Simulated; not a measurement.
Consider YN in the rock salt structure (space group Fm-3m, No. 225).

```yaml
crystal:
  lattice:
    - [0.00000, 2.44784, 2.44784]
    - [2.44784, 0.00000, 2.44784]
    - [2.44784, 2.44784, 0.00000]
  atoms:
    - { symbol: N, position: [0.00000, 0.00000, 0.00000] }
    - { symbol: Y, position: [0.50000, 0.50000, 0.50000] }
```

Cartesian axes are those of the cell as printed.

All numbers come from r2SCAN, PAW, 500 eV (no spin-orbit coupling).

Now apply this change: uniaxial strain ε_yy = +2.49 %, all other strain components held at zero; the atoms relax in the strained cell.

Predict the stress tensor and what it implies for the stiffness.

Stress of the strained cell less that of the base (GPa, compression positive):
```
  -2.05    0.00    0.00
   0.00   -7.17    0.00
   0.00    0.00   -2.05
```

Then −Δσ_ii/ε with ε = 0.0249 gives secant stiffness values (nonlinear terms included at this strain): C22 ≈ 288 GPa, C12 ≈ 82 GPa and C23 ≈ 82 GPa.

As a check, the harmonic strain energy −½ V₀ Δσ:ε is 8.2 meV/atom; the computed energy rise is 8.6 meV/atom.

No phonon test of stability was made.
